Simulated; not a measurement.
The parent structure is ZrN in the rock salt structure (space group Fm-3m, No. 225; a = 4.5864 Å; relaxed with 0.1 eV smearing). Axes: x, y, z lie along the cube axes.

The values are results of r2SCAN (PAW; 500 eV plane waves; spin-orbit coupling left out), not measurements.

A first run, uniaxial strain ε_zz = −2.21 %, gives secant values C11 ≈ 630 GPa and C12 ≈ 120 GPa from its stress. A second run applies uniaxial stress, 8 GPa compression along x.

Question: What does linear elasticity predict for Young's modulus in the second run, and what does the run give?

Answer: Linear elasticity: (C11 − C12)(C11 + 2 C12)/(C11 + C12) = 590 GPa. The run gives 560 GPa; any difference comes from nonlinear terms at these strains and numerical noise.

Beyond what the load breaks, stability against distortions was not tested. All final runs are without spin polarisation.
